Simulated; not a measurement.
System: cubic perovskite RbCdF3. Method: r²SCAN+rVV10 (plane waves, PAW).

Numerical settings: plane-wave cutoff 560 eV, 8×8×8 k mesh, Fermi–Dirac smearing 0.01 eV, scalar-relativistic PAW data made under PBE.

The cell is scaled about its equilibrium volume:

| V (Å³/atom) | P (GPa) | direct gap at Γ (eV) | smallest gap on the k mesh (eV) |
|---|---|---|---|
| 15.927 | 4.98 | 6.124 | 3.965 |
| 16.266 | 3.12 | 5.968 | 3.949 |
| 16.605 | 1.47 | 5.818 | 3.931 |
| 16.944 | 0.00 | 5.674 | 3.911 |
| 17.283 | -1.31 | 5.536 | 3.890 |
| 17.622 | -2.47 | 5.403 | 3.868 |
| 17.961 | -3.50 | 5.274 | 3.844 |

The fundamental gap (3.91 eV at the equilibrium volume, with added k points) lies elsewhere than Γ–Γ.

Note: the relaxation could not lower the start's symmetry, so the cell can be a saddle point above a distorted one.

Spin–orbit coupling is not included.
